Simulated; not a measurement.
Consider a 16-atom cell of (Li,Ag)Cl started in the rock salt structure, site fractions Li 0.750, Ag 0.250, short-range order -0.11 among the nearest mixed sites of the first mixed sublattice (0 is random, a negative value favours unlike neighbours), space group Cmmm at the end, an ordered arrangement that its symmetry holds. Its start:

```yaml
crystal:
  lattice:
    - [0.00057, 5.27120, 5.26918]
    - [5.27120, 0.00057, 5.26918]
    - [5.27177, 5.27177, 0.00000]
  atoms:
    - { symbol: Li, position: [0.00000, 0.00000, 0.00000] }
    - { symbol: Ag, position: [0.00000, 0.00000, 0.50000] }
    - { symbol: Li, position: [0.00000, 0.50000, 0.00000] }
    - { symbol: Li, position: [0.00000, 0.50000, 0.50000] }
    - { symbol: Li, position: [0.50000, 0.00000, 0.00000] }
    - { symbol: Li, position: [0.50000, 0.00000, 0.50000] }
    - { symbol: Li, position: [0.50000, 0.50000, 0.00000] }
    - { symbol: Ag, position: [0.50000, 0.50000, 0.50000] }
    - { symbol: Cl, position: [0.25725, 0.25725, 0.24275] }
    - { symbol: Cl, position: [0.24275, 0.24275, 0.75725] }
    - { symbol: Cl, position: [0.25000, 0.75000, 0.23382] }
    - { symbol: Cl, position: [0.25000, 0.75000, 0.76618] }
    - { symbol: Cl, position: [0.75000, 0.25000, 0.23382] }
    - { symbol: Cl, position: [0.75000, 0.25000, 0.76618] }
    - { symbol: Cl, position: [0.75725, 0.75725, 0.24275] }
    - { symbol: Cl, position: [0.74275, 0.74275, 0.75725] }
```

Calculation: PBE (plane waves to 420 eV, PAW). No spin–orbit coupling; PBE gaps are too small against experiment. Its k-point mesh 4×4×4, Fermi–Dirac width 0.01 eV.

Q: Predict the alloy's volume, bond lengths and gap.

A: The volume per atom comes out as 18.75 Å³. The Cl–Li bonds (within 1.22 times the sum of covalent radii) is 2.629 Å on average, from 2.568 to 2.659 (36), the Ag–Cl bonds (within 1.22 times the sum of covalent radii) comes out as 2.746 Å on average, from 2.738 to 2.750 (12) and the PBE gap over the mesh and listed points off it comes out as 3.07 eV.
